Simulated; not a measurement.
Cell of tetragonal BaTiO3 (0 0 1) on germanium (0 0 1) (film strained to the substrate, started from cuts of the bulks and a machine-learned relaxation; metallic at this level, with no gap by band count; slabs Ge12 and Ba3Ti3O9, which can lie off the formulas), relaxed at this level with a, b, gamma of the cell held:

```xyz
27
Lattice="4.0723 0.0008 -0.0741 0.0009 4.0719 0.0910 -1.2544 -0.6517 30.9600" Properties=species:S:1:pos:R:3 pbc="T T T"
Ge    -0.2395     0.0296     2.9938
Ge     1.7683     0.1152     1.4802
Ge     1.8562     2.0028     5.9053
Ge    -0.2073     2.0353     4.4930
Ge    -0.1260    -0.1017     8.7843
Ge     1.8830    -0.0648     7.2928
Ge     1.9635     1.8846    11.6749
Ge    -0.0992     1.9025    10.2618
Ge    -0.0184    -0.3151    14.5502
Ge     1.9914    -0.1823    13.0629
Ge     2.0674     2.8229    17.1467
Ge     0.0104     1.6786    16.0848
Ba     2.1580     3.8809    21.1957
Ti     0.0726     1.9645    19.2451
O      0.0932     1.7584    21.0517
O      0.0698     3.7690    19.1796
O      2.1016     1.8754    18.9589
Ba     2.2867    -0.2565    25.2183
Ti     0.2536     1.8706    23.3064
O      0.1812     1.7153    25.1290
O      0.1235    -0.3390    23.0961
O      2.1193     1.7466    23.0960
Ba     2.4243    -0.3069    29.3190
Ti     0.3518     1.7899    27.4107
O      0.2606     1.6407    29.1968
O      0.2347    -0.3854    27.2124
O      2.2400     1.6810    27.2309
```

Calculation: PBE (plane waves to 420 eV, PAW). Spin–orbit coupling is left out; the runs are not spin-polarised. Its k-point mesh 6×6×1, Fermi–Dirac width 0.05 eV.

Give the plane-averaged electrostatic potential energy of an electron along the normal (the smooth PAW potential), about its mean over the cell.


```tsv
z (Å)	V (eV)
0.000	6.53
0.573	6.15
1.003	3.05
1.576	0.59
2.149	1.93
2.578	1.50
3.151	0.76
3.724	1.81
4.154	0.91
4.727	0.83
5.156	1.62
5.729	0.43
6.302	1.02
6.732	1.35
7.305	0.20
7.878	1.39
8.308	1.21
8.881	0.20
9.454	1.30
9.883	0.69
10.456	0.48
11.029	1.40
11.459	0.38
12.032	0.80
12.461	1.30
13.034	0.16
13.607	1.28
14.037	1.32
14.610	0.30
15.183	1.76
15.613	1.07
16.186	-0.83
16.759	-1.18
17.188	-0.02
17.761	3.31
18.334	3.56
18.764	-4.36
19.337	-5.30
19.767	0.70
20.339	0.50
20.912	-6.46
21.342	-5.41
21.915	1.20
22.488	1.46
22.918	-6.03
23.491	-4.17
24.064	2.51
24.493	0.14
25.066	-6.50
25.639	-2.89
26.069	1.64
26.642	0.94
27.072	-6.36
27.644	-3.67
28.217	2.53
28.647	-1.08
29.220	-6.99
29.793	-2.37
30.223	2.32
30.796	6.15
```
